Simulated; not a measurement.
# KTaO3: response to strain

Take KTaO₃ in the cubic perovskite structure (space group Pm-3m, No. 221) as the base.

```xyz
5
Lattice="3.9520 0.0000 0.0000 0.0000 3.9520 0.0000 0.0000 0.0000 3.9520" Properties=species:S:1:pos:R:3 pbc="T T T"
K      0.0000     0.0000     0.0000
Ta     1.9760     1.9760     1.9760
O      1.9760     0.0000     1.9760
O      0.0000     1.9760     1.9760
O      1.9760     1.9760     0.0000
```

Cartesian axes are those of the cell as printed.

Biaxial strain is applied to the cell and the out-of-plane vector relaxes. The strained five-atom cells keep the centrosymmetric P4/mmm symmetry, which fixes all atoms on their sites, so polar displacements and octahedral rotations are excluded.

Computed with plane-wave PAW DFT at the LDA level (unnamed code 420 eV), no SOC.

```json
[
 {"biaxial strain, plane normal [001], relaxed out of plane (%)": "-3", "out-of-plane strain (%)": "1.08"},
 {"biaxial strain, plane normal [001], relaxed out of plane (%)": "-2.4", "out-of-plane strain (%)": "?"},
 {"biaxial strain, plane normal [001], relaxed out of plane (%)": "-1.8", "out-of-plane strain (%)": "0.63"},
 {"biaxial strain, plane normal [001], relaxed out of plane (%)": "-0.6", "out-of-plane strain (%)": "0.20"},
 {"biaxial strain, plane normal [001], relaxed out of plane (%)": "0", "out-of-plane strain (%)": "0.00"}
]
```

Task: Fit ε⊥ = −νε + γε² (strains in %) to the rows shown and predict the withheld row.

Result: Least squares on the printed values gives ν = 0.33 (the biaxial Poisson response) and γ = 0.009 (largest residual 0.00 %); this predicts 0.85 %, and the run gives 0.85 %, in agreement.

No phonon test of stability was made, so the fit describes the non-polar, unrotated structure, which need not be the ground state under compression.
